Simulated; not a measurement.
**Band gap of GaSe (R3m, No. 160, 4 atoms in the cell; start mp-11342; a measured phase of this formula has another space group) at several levels of theory**

No measured value is used here.

```csv
level (code),value (eV),cell (Å³/atom)
LDA,0.78,23.37
PBEsol,1.03,24.85
PBEsol+SOC,0.68 (direct),24.45
```

Computed values are for a static lattice. Spin–orbit coupling is included only where a level's name says +SOC; with heavier elements it mostly lowers gaps and can invert bands.  LDA, PBEsol: the gap is read on the k mesh or supercell of the run alone and can be too large. LDA, PBEsol: the relaxation could not lower the start's symmetry, so the cell can be a saddle point above a distorted one. Values are at the level's own equilibrium cell; PBEsol+SOC at the PBE-D3(BJ) cell. Cutoffs and k meshes differ between the levels. The program's density-functional and Hartree–Fock values are scalar-relativistic unless marked +SOC, with PAW data made under PBE.

A start named mp-… is a Materials Project structure, which need not be a measured phase.

The program is an electronic-structure code.
